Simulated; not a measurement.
**BN, response to strain**

The reference is BN (space group P6_3/mmc, No. 194; a = 2.500 Å, c = 6.412 Å; layered, stacked along the Cartesian z axis). Axes: x lies along a and z along c of the hexagonal cell.

Strains are applied to the cell and any free atomic positions relax.

The values are results of PBEsol-D3(BJ), without spin-orbit coupling, not measurements.

Notes on the quantities. gaps: band edges are sought on a Γ-centred 15 × 15 × 5 k-mesh and at high-symmetry points, so true extrema can lie between these points, and small gap changes or a jump of the valence-band maximum can come from the sampling; energy relative to the base: free energy F; pressure: mean of the normal stresses, compression positive.

| variant | band gap | gap character | smallest direct gap | energy relative to the base | pressure |
|---|---|---|---|---|---|
| base | 4.08 eV | – | 4.49 eV | 0 meV/atom | 0.0 kbar |
| tensor shear ε_xz = +0.33 % | 4.08 eV | indirect, k = (0.267, 1/3, 0) in the run's primitive reciprocal basis → V₂ | 4.49 eV | 0.0 meV/atom | -0.1 kbar |
| tensor shear ε_xz = +1.67 % | 4.08 eV | indirect, k = (0.400, 0.267, -0.200) in the run's primitive reciprocal basis → V₂ | (withheld) | +0.2 meV/atom | -0.5 kbar |
| tensor shear ε_xz = +2.00 % | (withheld) | indirect, k = (0.400, 0.267, -0.200) in the run's primitive reciprocal basis → V₂ | 4.42 eV | +0.3 meV/atom | -0.7 kbar |
| tensor shear ε_xz = +1.33 % | 4.08 eV | indirect, k = (0.267, 1/3, 0) in the run's primitive reciprocal basis → V₂ | 4.49 eV | +0.1 meV/atom | -0.3 kbar |
| tensor shear ε_xz = +0.67 % | 4.08 eV | indirect, k = (0.267, 1/3, 0) in the run's primitive reciprocal basis → V₂ | 4.49 eV | 0.0 meV/atom | -0.1 kbar |
| tensor shear ε_xz = +1.00 % | 4.08 eV | indirect, k = (0.267, 1/3, 0) in the run's primitive reciprocal basis → V₂ | 4.49 eV | +0.1 meV/atom | -0.2 kbar |

Question: Some entries are withheld; estimate them.

Answer: 
- tensor shear ε_xz = +1.67 %, smallest direct gap: 4.45 eV
- tensor shear ε_xz = +2.00 %, band gap: 4.07 eV

No phonon test of stability was made. k-point labels follow each cell's own Brillouin zone.
